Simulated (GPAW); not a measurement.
Sensitivity of a calculation on a (110) slab of ZnAu (cut from a parent of space group no. 221; 6 atoms in the cell) to its settings

```
CELL_PARAMETERS angstrom
      3.21967     0.00000     0.00000
      0.00000     4.55330     0.00000
      0.00000     0.00000    20.45480
ATOMIC_POSITIONS crystal
  Zn 0.50000 0.25000 0.39111
  Zn 0.50000 0.75000 0.50000
  Zn 0.50000 0.25000 0.60889
  Au 0.00000 0.75000 0.39111
  Au 0.00000 0.25000 0.50000
  Au 0.00000 0.75000 0.60889
```

Base run A: PBE, GPAW PAW datasets PBE (gpaw-data 1.0.1) run with GPAW, self-consistent single point.

Its settings: mode = pw; ecut = 850 eV; xc = PBE; kpts = 12 9 1; mesh shift (steps) = 0 0 0; occupations.name = marzari-vanderbilt; occupations.width = 0.1 eV; nbands = -10; convergence.density = 1e-05 e/electron; convergence.energy = 1e-05 eV/electron; symmetry.symmorphic = false; symmetry.tolerance = 0.0005; maxiter = 150.

The starting cell comes from a database of computed structures (which also holds hypothetical and non-ambient phases and stackings), without a prior relaxation at this level. The slab is cut from that crystal, and its faces are unrelaxed. Its lattice was rescaled in the plane by a random factor within 2.5 % of one.

ΔF is the free energy per atom less that of run A. 

| run | ecut, kpts | ΔF (meV/atom) | largest force (eV/Å) | k-points |
|---|---|---|---|---|
| A | 850 eV, 12 9 1 | 0.00 | 0.165 | 35 |
| B | 510 eV, 12 9 1 | 12.7 | 0.165 | 35 |
| C | 850 eV, 10 7 1 | -2.1 | 0.148 | 24 |

Run C against A: The free energy goes down by 2.1 meV/atom and the largest force goes from 0.165 to 0.148 eV/Å.

Run B against A: The free energy goes up by 12.7 meV/atom and the largest force stays at 0.165 eV/Å.
